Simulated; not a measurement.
```xyz
32
Lattice="-5.6194 5.6117 5.6160 5.6170 -5.6175 5.6194 5.6194 5.6175 -5.6217" Properties=species:S:1:pos:R:3 pbc="T T T"
Ga     5.6592     2.8023    -2.8382
Ga     5.6345     0.0024    -0.0292
In     5.5934    -2.8109     2.7829
Ga     2.8278     5.6656    -2.8828
Ga    -0.0261    -0.0463     0.0299
In     2.8348     2.7608     0.0189
Ga     2.7771    -0.0003     2.7793
Ga     5.6263     2.8132     2.8307
Ga     2.7813    -2.8610     5.6430
In    -0.0231     5.6592     0.0192
Ga    -0.0354     2.8001     2.8339
Ga     2.7879     5.6118     2.8883
In     0.0187    -0.0007     5.5947
Ga     2.8338     2.8408     5.5939
Ga    -2.7777     5.5643     2.8229
Ga    -2.8343     2.8576     5.5946
P      1.4881    -1.4927     4.1507
P      6.9795     1.4065     1.3928
P      1.4931     4.3043    -1.4791
P     -1.4912     1.4771     4.1629
P      1.2902     1.3323     1.4718
P      4.2177     4.2332     1.5599
P      4.1325     1.4728     4.1276
P     -4.2380     4.2256     4.2210
P     -1.4687     4.1175     1.4508
P      1.5096     7.0865     1.4636
P      1.3788     4.1908     4.2266
P      4.1625    -4.2875     4.3188
P      1.5809     1.3961     7.0150
P      4.2269     4.1968    -4.2112
P      4.3168     1.3315    -1.4945
P      4.1472    -1.3086     1.3049
```

The mixing enthalpy is taken against the end members in the zinc blende type, relaxed in the same cell and mesh.

Method: PBE (plane waves to 420 eV, PAW). Scalar-relativistic, without spin–orbit coupling; PBE gaps are too small against experiment. Its k-point mesh 3×3×3, Fermi–Dirac width 0.01 eV.

Q: Give the composition and order of this alloy cell, and its volume, bond lengths, mixing enthalpy and gap.

A: A 32-atom cell of (Ga,In)P started in the zinc blende structure, site fractions Ga 0.750, In 0.250, short-range order -0.06 among the nearest mixed sites (0 is random, a negative value favours unlike neighbours), space group P1 at the end.
The volume per atom is 22.15 Å³ and the Ga–P bonds is 2.397 Å on average, from 2.367 to 2.425 (48). The In–P bonds is 2.545 Å on average, from 2.526 to 2.567 (16) and the mixing enthalpy per site of the mixed sublattice is 31 meV. The departure of the mean lattice parameter from Vegard's line is under 0.15 %, inside the noise of the relaxations and the PBE gap over the mesh and listed points off it is 1.15 eV.
